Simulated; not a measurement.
# Converging the k-point mesh: PbI2 (P3m1, 6 atoms in the cell)

```
CELL_PARAMETERS angstrom
      4.64093     0.00000     0.00000
     -2.32046     4.01916     0.00000
      0.00000     0.00000    14.62399
ATOMIC_POSITIONS crystal
  Pb 0.66667 0.33333 0.50352
  Pb 0.33333 0.66667 0.00010
  I  0.66667 0.33333 0.87135
  I  0.33333 0.66667 0.37135
  I  0.00000 0.00000 0.12855
  I  0.00000 0.00000 0.62855
```

Method: LDA (PW92), default PAW files made with PBE (plane waves).

Base settings: basis.ecutwfc = 420 eV; kpoints.mp_grid.grid = 5 5 1; hamiltonian.xc = lda; hamiltonian.pseudopotentials = {kind: paw} (the program's default PAW files); scf.occupations.method = fermi_dirac; scf.occupations.width = 0.02 eV.

The second cell is the first with its lattice scaled by 0.98.

Only quantities that move along the ladder and can be compared are tabulated.

The count of work is k-points × plane waves × bands × iterations; it is no time. Core times come from one kind of shared machine, to one figure; runs under 30 s give none.

The starting cell comes from a database of computed structures (which also holds hypothetical and non-ambient phases and stackings), without a prior relaxation at this level. Its lattice was rescaled by up to half a per cent. One atom was moved a little off its site on purpose. Spin-orbit coupling is off. The program's pressure includes its estimate of the finite-basis (Pulay) stress.

Steps (kpoints.mp_grid.grid): 2 2 1; 3 3 1; 4 4 1; 5 5 1; 4 4 2; 5 5 2; 6 6 2; 7 7 2; 8 8 3; 9 9 3; 10 10 3; 11 11 3; 12 12 4; 13 13 4; 14 14 4; 16 16 5; 18 18 5.

Problem. What is the coarsest kpoints.mp_grid.grid that holds the free energy within 5 meV/atom of the last step, with all finer ones?

Solution. 4 4 1, at 0.024 of the last step's count of work; the step before is off by 6.5 meV/atom.

Problem. What is the coarsest kpoints.mp_grid.grid that holds the forces within 0.01 eV/Å of the last step, with all finer ones?

Solution. 4 4 1, at 0.024 of the last step's count of work; the step before is off by 0.043 eV/Å.

Problem. What is the coarsest kpoints.mp_grid.grid that holds the pressure within 0.05 GPa of the last step, with all finer ones?

Solution. 3 3 1, at 0.018 of the last step's count of work; the step before is off by 0.49 GPa.

| kpoints.mp_grid.grid | free energy less the last step's (meV/atom) | energy of the compressed cell less the first (meV/atom) | pressure (GPa) | largest difference of a force vector from the last step's (eV/Å) | gap on the mesh (eV) | count of work / last | core time / last (rough) |
|---|---|---|---|---|---|---|---|
| 2 2 1 | 74.93 | -18.42 | -1.77 | 0.226 | 2.119 | 0.012 | – |
| 3 3 1 | 6.53 | -27.22 | -2.24 | 0.043 | 2.166 | 0.018 | – |
| 4 4 1 | 3.39 | -26.80 | -2.23 | 0.002 | 2.168 | 0.024 | – |
| 5 5 1 | 1.24 | -27.06 | -2.24 | 0.003 | 2.169 | 0.030 | – |
| 4 4 2 | 2.17 | -27.11 | -2.24 | 0.007 | 2.170 | 0.048 | – |
| 5 5 2 | 0.81 | -27.15 | -2.25 | 0.003 | 2.170 | 0.061 | – |
| 6 6 2 | 0.21 | -27.29 | -2.26 | 0.001 | 2.171 | 0.085 | – |
| 7 7 2 | 0.05 | -27.36 | -2.26 | 0.000 | 2.171 | 0.097 | – |
| 8 8 3 | 0.01 | -27.37 | -2.26 | 0.000 | 2.171 | 0.15 | 0.1 |
| 9 9 3 | 0.00 | -27.37 | -2.26 | 0.000 | 2.171 | 0.19 | 0.2 |
| 10 10 3 | 0.00 | -27.37 | -2.26 | 0.000 | 2.171 | 0.22 | 0.2 |
| 11 11 3 | 0.00 | -27.37 | -2.26 | 0.000 | 2.171 | 0.25 | 0.2 |
| 12 12 4 | 0.00 | -27.37 | -2.26 | 0.000 | 2.171 | 0.42 | 0.4 |
| 13 13 4 | 0.00 | -27.38 | -2.26 | 0.000 | 2.171 | 0.47 | 0.5 |
| 14 14 4 | 0.00 | -27.38 | -2.26 | 0.000 | 2.171 | 0.53 | 0.5 |
| 16 16 5 | 0.00 | -27.38 | -2.26 | 0.000 | 2.171 | 0.80 | 0.8 |
| 18 18 5 | 0.00 | -27.37 | -2.26 | 0.000 | 2.171 | 1.0 | 1 |

The energy difference between the two cells stays within 1 meV/atom of the last step's from 3 3 1 on, the total only from 5 5 2 on: much of the error is common to both cells and cancels.

Keys are those of the program.
